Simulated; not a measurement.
# KTaO3: response to strain

Take KTaO3 in the cubic perovskite structure (space group Pm-3m, No. 221; a = 4.0244 Å) as the base. Axes: x, y, z lie along the cube axes.

Strains are applied to the cell and any free atomic positions relax; under biaxial strain the out-of-plane vector relaxes too.

Level of theory: PBE/PAW, no SOC.

| biaxial strain, plane normal [111], relaxed out of plane (%) | out-of-plane strain (%) |
|---|---|
| 0 | 0.00 |
| 0.5 | -0.38 |
| 1 | -0.75 |
| 1.5 | ? |
| 2 | -1.46 |
| 2.5 | -1.81 |

Q: Fit ε⊥ = −νε + γε² (strains in %) to the rows shown and predict the withheld row.

A: Least squares on the printed values gives ν = 0.77 (the biaxial Poisson response) and γ = 0.017 (largest residual 0.00 %); this predicts -1.11 %, and the run gives -1.11 %, in agreement.

Stability against distortions was not tested.
